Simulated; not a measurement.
Consider the following.

```
GeTe
1.0
   -0.06554     2.93405     2.95251
    2.93405    -0.06554     2.95251
    2.86851     2.86851     0.00000
Ge Te
1 1
Direct
  0.00000   0.00000   0.00000
  0.50000   0.50000   0.50000
```

The numbers are results of PBEsol with spin-orbit coupling, rigid bands (plane waves, PAW), not measurements. Condition of this run: uniaxial stress along [110] of 2 GPa (compression positive) (the target of the relaxation). How the cell was made: cell and atoms relaxed with PBEsol, then loaded as said. This is the rocksalt (high-temperature) phase of GeTe under strain, not the rhombohedral phase that is stable at room temperature.

Problem. Is this a good metal at this level?

Solution. No. No gap is resolved, and few carriers conduct, as in a semimetal or a zero-gap semiconductor. N(E_F) = 0.077 states/eV a cell at 300 K and the Drude plasma energy along x and y is 1.38 eV, several times under that of a simple or noble metal.
